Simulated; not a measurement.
Structure of molten silicon nitride (Si$_{45}$N$_{60}$) (periodic cell): The frame is taken from the liquid, at a set temperature of 3300 K (mean kinetic temperature of the stretch 3281 K), run with the CHGNet potential and a short-range wall. N atoms were pushed apart under 1.9 Å during the dynamics, to hinder bonds among them. The volume is set by the preparation, not predicted. It is a model cell: composition and starting density were chosen by hand, and all elements were melted together. Levels lie close to the Fermi energy in this frame, and no moments were tried. The stretch lasted under a few ps.

```yaml
crystal:
  lattice:
    - [10.52845, 0.00000, 0.00000]
    - [0.00000, 10.52845, 0.00000]
    - [0.00000, 0.00000, 10.52845]
  atoms:
    - { symbol: Si, position: [0.07202, 0.39734, 0.53154] }
    - { symbol: Si, position: [0.15050, 0.25106, 0.96402] }
    - { symbol: Si, position: [0.78867, 0.68412, 0.14836] }
    - { symbol: Si, position: [0.96596, 0.95052, 0.62647] }
    - { symbol: Si, position: [0.40236, 0.21860, 0.24959] }
    - { symbol: Si, position: [0.12505, 0.35662, 0.25480] }
    - { symbol: Si, position: [0.41799, 0.71696, 0.70127] }
    - { symbol: Si, position: [0.90899, 0.29418, 0.89032] }
    - { symbol: Si, position: [0.75760, 0.82329, 0.62718] }
    - { symbol: Si, position: [0.22492, 0.04253, 0.80332] }
    - { symbol: Si, position: [0.56404, 0.49509, 0.72487] }
    - { symbol: Si, position: [0.84965, 0.16625, 0.34428] }
    - { symbol: Si, position: [0.57346, 0.04854, 0.41797] }
    - { symbol: Si, position: [0.67620, 0.13742, 0.87524] }
    - { symbol: Si, position: [0.10146, 0.79768, 0.40592] }
    - { symbol: Si, position: [0.21870, 0.97184, 0.30669] }
    - { symbol: Si, position: [0.75864, 0.20056, 0.62225] }
    - { symbol: Si, position: [0.91248, 0.43623, 0.20403] }
    - { symbol: Si, position: [0.03943, 0.15462, 0.65106] }
    - { symbol: Si, position: [0.63791, 0.44715, 0.02217] }
    - { symbol: Si, position: [0.39492, 0.18623, 0.99487] }
    - { symbol: Si, position: [0.04220, 0.45936, 0.78158] }
    - { symbol: Si, position: [0.00733, 0.08822, 0.13679] }
    - { symbol: Si, position: [0.40195, 0.26285, 0.63633] }
    - { symbol: Si, position: [0.44375, 0.02617, 0.71645] }
    - { symbol: Si, position: [0.27256, 0.51612, 0.76422] }
    - { symbol: Si, position: [0.92035, 0.55634, 0.45469] }
    - { symbol: Si, position: [0.73417, 0.70345, 0.78007] }
    - { symbol: Si, position: [0.08818, 0.65175, 0.64473] }
    - { symbol: Si, position: [0.97817, 0.91034, 0.30914] }
    - { symbol: Si, position: [0.25826, 0.22287, 0.47537] }
    - { symbol: Si, position: [0.70788, 0.88342, 0.36948] }
    - { symbol: Si, position: [0.76262, 0.39786, 0.64101] }
    - { symbol: Si, position: [0.37870, 0.70324, 0.28433] }
    - { symbol: Si, position: [0.65289, 0.16819, 0.12881] }
    - { symbol: Si, position: [0.57623, 0.71708, 0.93836] }
    - { symbol: Si, position: [0.60228, 0.67517, 0.46970] }
    - { symbol: Si, position: [0.37846, 0.98913, 0.17000] }
    - { symbol: Si, position: [0.22291, 0.85148, 0.05837] }
    - { symbol: Si, position: [0.73604, 0.38476, 0.37873] }
    - { symbol: Si, position: [0.10074, 0.54937, 0.03562] }
    - { symbol: Si, position: [0.02360, 0.78991, 0.93235] }
    - { symbol: Si, position: [0.44421, 0.88281, 0.89854] }
    - { symbol: Si, position: [0.40278, 0.42318, 0.38502] }
    - { symbol: Si, position: [0.40707, 0.93163, 0.50142] }
    - { symbol: N, position: [0.89541, 0.66897, 0.69266] }
    - { symbol: N, position: [0.28029, 0.35602, 0.30649] }
    - { symbol: N, position: [0.56521, 0.86426, 0.03088] }
    - { symbol: N, position: [0.72150, 0.53907, 0.72717] }
    - { symbol: N, position: [0.91897, 0.42501, 0.65400] }
    - { symbol: N, position: [0.75058, 0.52912, 0.45181] }
    - { symbol: N, position: [0.11350, 0.48880, 0.64164] }
    - { symbol: N, position: [0.73394, 0.08395, 0.01064] }
    - { symbol: N, position: [0.51738, 0.65036, 0.33838] }
    - { symbol: N, position: [0.37341, 0.84066, 0.12913] }
    - { symbol: N, position: [0.87765, 0.42864, 0.02483] }
    - { symbol: N, position: [0.05577, 0.94555, 0.48068] }
    - { symbol: N, position: [0.30400, 0.30533, 0.99126] }
    - { symbol: N, position: [0.77678, 0.82009, 0.22457] }
    - { symbol: N, position: [0.85523, 0.50652, 0.91301] }
    - { symbol: N, position: [0.27120, 0.63194, 0.20119] }
    - { symbol: N, position: [0.54269, 0.52720, 0.89680] }
    - { symbol: N, position: [0.15111, 0.71862, 0.16589] }
    - { symbol: N, position: [0.78290, 0.21366, 0.78904] }
    - { symbol: N, position: [0.07041, 0.40907, 0.10716] }
    - { symbol: N, position: [0.55926, 0.36596, 0.33896] }
    - { symbol: N, position: [0.14927, 0.52723, 0.88433] }
    - { symbol: N, position: [0.02875, 0.43237, 0.36716] }
    - { symbol: N, position: [0.00891, 0.15789, 0.98460] }
    - { symbol: N, position: [0.50933, 0.09134, 0.26958] }
    - { symbol: N, position: [0.55895, 0.35076, 0.66946] }
    - { symbol: N, position: [0.72866, 0.76974, 0.46835] }
    - { symbol: N, position: [0.34696, 0.13444, 0.74611] }
    - { symbol: N, position: [0.42332, 0.48753, 0.81431] }
    - { symbol: N, position: [0.26233, 0.14246, 0.19010] }
    - { symbol: N, position: [0.50156, 0.09586, 0.05877] }
    - { symbol: N, position: [0.31993, 0.07053, 0.43543] }
    - { symbol: N, position: [0.26736, 0.66254, 0.68993] }
    - { symbol: N, position: [0.03938, 0.29078, 0.80645] }
    - { symbol: N, position: [0.89972, 0.09047, 0.65239] }
    - { symbol: N, position: [0.67936, 0.32214, 0.09240] }
    - { symbol: N, position: [0.56153, 0.01169, 0.84010] }
    - { symbol: N, position: [0.11624, 0.25121, 0.54030] }
    - { symbol: N, position: [0.39051, 0.89723, 0.66752] }
    - { symbol: N, position: [0.08785, 0.94516, 0.16233] }
    - { symbol: N, position: [0.52079, 0.65646, 0.60694] }
    - { symbol: N, position: [0.00899, 0.21812, 0.26356] }
    - { symbol: N, position: [0.81365, 0.30797, 0.24379] }
    - { symbol: N, position: [0.63670, 0.81402, 0.71376] }
    - { symbol: N, position: [0.54110, 0.89840, 0.44588] }
    - { symbol: N, position: [0.26365, 0.80642, 0.35227] }
    - { symbol: N, position: [0.17899, 0.81717, 0.88673] }
    - { symbol: N, position: [0.81406, 0.27385, 0.48303] }
    - { symbol: N, position: [0.31424, 0.03553, 0.93951] }
    - { symbol: N, position: [0.07006, 0.01072, 0.74996] }
    - { symbol: N, position: [0.49672, 0.10487, 0.56518] }
    - { symbol: N, position: [0.04453, 0.66272, 0.46751] }
    - { symbol: N, position: [0.91410, 0.78563, 0.62282] }
    - { symbol: N, position: [0.29701, 0.36496, 0.54571] }
    - { symbol: N, position: [0.41068, 0.71287, 0.89268] }
    - { symbol: N, position: [0.86883, 0.04343, 0.22819] }
    - { symbol: N, position: [0.85974, 0.57822, 0.27095] }
    - { symbol: N, position: [0.65551, 0.60859, 0.08359] }
    - { symbol: N, position: [0.02885, 0.68536, 0.04850] }
    - { symbol: N, position: [0.73456, 0.04893, 0.40907] }
```

These are PBE, scalar-relativistic without spin-orbit coupling (plane waves to 420 eV, PAW) values and carry that method's errors. Sampling: the zone centre alone; Fermi-Dirac width 0.1 eV; no spin polarisation. One k-point is coarse where levels lie close to the Fermi energy, as here: forces can move by some tenths of an eV/Å on a denser mesh.

### Question
What static pressure (without the ions' kinetic part) does the frame have on this sampling and cutoff?

### Answer
8.18 GPa

### Question
Give the forces on the atoms.

### Answer

```
atom     Fx     Fy     Fz
----  -----  -----  -----
Si1   -4.39  -1.01  -3.78
Si2   -0.90  -0.40  -0.45
Si3   -0.58  -2.14   3.06
Si4    2.46  -3.43   0.12
Si5   -0.91   0.52  -0.79
Si6   -0.96  -3.01   0.46
Si7   -3.14   2.94   2.82
Si8   -4.24  -2.19   4.52
Si9    0.81   2.96  -7.47
Si10  -2.70  -1.92   1.54
Si11  -0.91   2.40   0.95
Si12   1.79   0.29  -2.12
Si13  -0.39   5.77   1.51
Si14  -2.10  -3.73   1.47
Si15   1.96  -3.21   1.01
Si16   1.14   2.84  -0.19
Si17   0.44  -5.21  -0.28
Si18  -1.21  -0.02  -1.48
Si19   1.93   2.25   2.67
Si20  -1.27   5.19  -0.86
Si21  -0.93  -3.35  -0.80
Si22  -5.12  -1.51  -0.03
Si23  -1.58   2.84   1.57
Si24   4.67   0.30   1.22
Si25  10.44   2.38  -0.46
Si26   0.26   1.53   0.96
Si27  -1.69   1.46  -3.91
Si28   0.60  -6.19   5.14
Si29   1.70   2.16  -1.35
Si30  -4.14   2.66  -4.40
Si31   0.06  -2.19  -2.79
Si32   1.66   0.34  -5.20
Si33  -1.26   7.04   0.26
Si34   0.41   1.25  -0.88
Si35  -1.23  -2.76  -2.63
Si36   2.02  -3.13   4.44
Si37  -0.54  -2.92  -0.53
Si38   3.40   5.59  -0.57
Si39  -2.41  -1.72  -0.94
Si40  -3.44  -1.15  -1.26
Si41   2.22  -0.50   0.15
Si42  -0.66   1.96  -3.24
Si43   1.53   2.49   4.61
Si44   3.22   1.81   1.55
Si45  -5.96   1.90   2.18
N46    1.42   1.82   0.29
N47    0.30  -1.87  -0.67
N48   -1.11  -1.88  -2.70
N49   -2.07  -1.52  -0.90
N50    2.11  -0.62  -2.34
N51   -0.99  -1.38   2.93
N52    6.33   3.49   3.99
N53    0.92   1.05   1.59
N54   -1.27   0.34  -0.43
N55    0.64  -1.42  -0.38
N56   -1.07  -0.77  -3.48
N57   -1.05   0.00  -0.34
N58   -3.08   2.35  -1.07
N59   -0.74   1.61   2.21
N60    2.33  -1.92   1.30
N61   -3.99  -3.23  -3.21
N62   -0.60  -1.54   0.83
N63    3.62  -0.57   0.79
N64    0.45   2.59   2.26
N65    1.67   0.20   2.04
N66   -2.56  -0.38   1.00
N67    0.64  -0.98  -1.36
N68   -0.02   0.84   3.52
N69    0.92   0.70   1.55
N70    1.41   0.01   1.44
N71   -1.36  -3.36  -1.86
N72    2.38  -0.76   3.29
N73   -4.51   7.25  -1.36
N74    0.06  -0.02  -0.29
N75    1.60  -1.65   0.44
N76    1.01   1.79   1.68
N77   -3.31  -1.36  -0.61
N78   -2.08  -0.96  -1.56
N79    4.60   1.06  -1.47
N80   -5.06   1.66  -3.31
N81   -2.14  -1.31  -0.44
N82   -1.12   1.52  -3.71
N83   -2.68  -6.22   1.68
N84   -2.48  -6.82  -2.55
N85    1.39   0.42   0.27
N86    0.72  -3.58  -1.00
N87    4.33  -0.84  -0.57
N88   -1.87   1.28   3.26
N89   -0.21   1.48   1.56
N90    2.55  -2.37  -3.14
N91   -0.93   2.31   4.03
N92   -0.08   1.91   3.55
N93   -0.54  -0.93  -2.02
N94   -0.60  -2.63   1.17
N95    4.35   1.94  -1.15
N96    0.79   1.19   0.58
N97    0.82  -0.68   3.06
N98    1.01   3.24   0.69
N99    5.50   0.17  -0.15
N100   1.94   3.62  -3.62
N101   2.46  -0.96   0.61
N102   1.33  -0.06  -3.26
N103   0.72  -0.35  -1.57
N104  -2.24  -0.67   2.52
N105  -0.62  -1.38   0.56
```
(forces in eV/Å)
